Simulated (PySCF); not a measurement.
PySCF 2.14.0, R2SCAN/def2-svp, df: La(OiPr)(NH2)2 (CC(C)[O][La]([NH2])[NH2]), 18 atoms. The geometry is a generated start, not checked to be a minimum at this level.

- task = energy
- method = r2scan
- basis = def2-svp
- two-electron scheme = density fitting
- mol.max_memory = 3000 MB
- mf.max_cycle = 100
- mf.conv_tol = 1e-09 (default)
- mf.grids.level = 3 (default)
- effective core potentials = those of the basis set, past Kr
- basis functions = 171
- grid points = 216832

```xyz
18

La     1.2455     0.7420     0.7181
O     -0.0500    -0.8134     0.7056
C     -1.1824    -0.9660    -0.0778
C     -1.1959    -2.3726    -0.6995
C     -1.2530     0.1009    -1.1952
H     -2.0831    -0.8594     0.5606
H     -0.3454    -2.4850    -1.3707
H     -2.1171    -2.5408    -1.2505
H     -1.1141    -3.1143     0.0919
H     -1.2935     1.1060    -0.7526
H     -0.3703     0.0079    -1.8438
H     -2.1441    -0.0503    -1.8033
N      3.2771     0.5692     1.8001
H      3.5031    -0.3086     2.2754
H      3.6010     1.3112     2.4254
N      0.3929     2.8224     0.1786
H      0.4142     3.5436     0.9011
H      0.7151     3.3072    -0.6633
```

Charge 0 and multiplicity 1 are set for this test and not shown to be the ground state.

With the defaults (mf.DIIS = CDIIS, mf.diis = true, newton = off, mf.damp = 0, mf.diis_start_cycle = 1, mf.diis_space = 8, mf.level_shift = 0, mf.init_guess = minao) it converges in 15 Fock builds. One run each on 2 threads, 1 BLAS thread, with these changes:
- mf.diis_space = 12
- newton = Hessian by the SCF's own integrals
- mf.DIIS = ADIIS
- mf.init_guess = mod_huckel
- mf.level_shift = 1 Hartree
- mf.level_shift = 0.3 Hartree
- mf.diis = false, mf.damp = 0.7, mf.diis_start_cycle = 999
- mf.DIIS = EDIIS
- mf.diis = false

Question: Which runs fail or end elsewhere than the default run?

Answer: No convergence: mf.DIIS = EDIIS; mf.diis = false (the run ends without SCF convergence in 100 cycles). The rest reach the solution of the defaults.

```csv
setting,Fock builds,end
mf.diis_space = 12,14,same solution
the defaults,15,same solution
mf.init_guess = mod_huckel,20,same solution
mf.DIIS = ADIIS,23,same solution
mf.level_shift = 0.3 Hartree,25,same solution
"mf.diis = false, mf.damp = 0.7, mf.diis_start_cycle = 999",28,same solution
newton = Hessian by the SCF's own integrals,43,same solution
mf.level_shift = 1 Hartree,71,same solution
mf.DIIS = EDIIS,101,no convergence
mf.diis = false,101,no convergence
```

Under newton the count holds the products with the orbital Hessian.
